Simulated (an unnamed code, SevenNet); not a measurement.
For CoSn (P6/mmm, No. 191), the machine-learned potential SevenNet-l3i5 (trained on PBE and PBE+U data) gives:

| Item | Result |
|---|---|
| polycrystal shear modulus | 38.0 GPa |
| enthalpy of formation | -0.156 eV/atom |

Task: What does PBEsol in the unnamed code (PAW) give for the same quantities?

Result: 
- Voigt–Reuss–Hill shear modulus: 81.1 GPa (increases by 110 %)
- formation enthalpy: -0.150 eV/atom (moves by +0.006 eV/atom)

Changes are worked out from the printed values.

Unless a cell is named, each level is at its own relaxed cell (SevenNet-l3i5 17.17, PBEsol 16.39 Å³/atom).

Levels without +SOC leave out spin–orbit coupling, which shifts energies and cells of such heavy elements.

The crystal itself was run without spin with PBEsol.

The unnamed code's density-functional and Hartree–Fock values are scalar-relativistic unless marked +SOC, with PAW data made under PBE.

The unnamed code is an electronic-structure program.
